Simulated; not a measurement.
# Cu: x(Ag) = 0.25, 4 atoms, Cmmm

Consider Cu in the fcc (Cu type) structure (space group Fm-3m, No. 225; a = 3.630 Å).

The other end (x = 1) is Ag in the fcc (Cu type) structure (space group Fm-3m, No. 225): 17.85 Å³/atom, gap zero.

Modification: a fraction x = 0.25 of the Cu sites is given to Ag, ordered in a cell of 4 atoms (starting symmetry Cmmm) and fully relaxed.

Method: PBE (PAW, without spin-orbit coupling). k-mesh 11×11×17 (Γ-centred); smearing 0.05 eV (Fermi–Dirac), for the changed cell.

The volume per atom increases by 1.588 Å³ (11.96 Å³ → 13.54 Å³) and the density increases by 0.32 g/cm³, from 8.83 g/cm³ to 9.15 g/cm³. The shortest interatomic distance increases by 0.0988 Å (2.567 Å → 2.665 Å) and the band gap stays zero. The mixing energy comes out as +0.10 eV/atom (to 0.01 eV only: unlike meshes or grids) and the deviation of the volume from the linear (Vegard-type) interpolation amounts to +0.8 %.

These are small ordered cells, not random alloys; other orderings at the same x differ. Whether these cells are dynamically stable was not tested. All final runs are without spin polarisation.
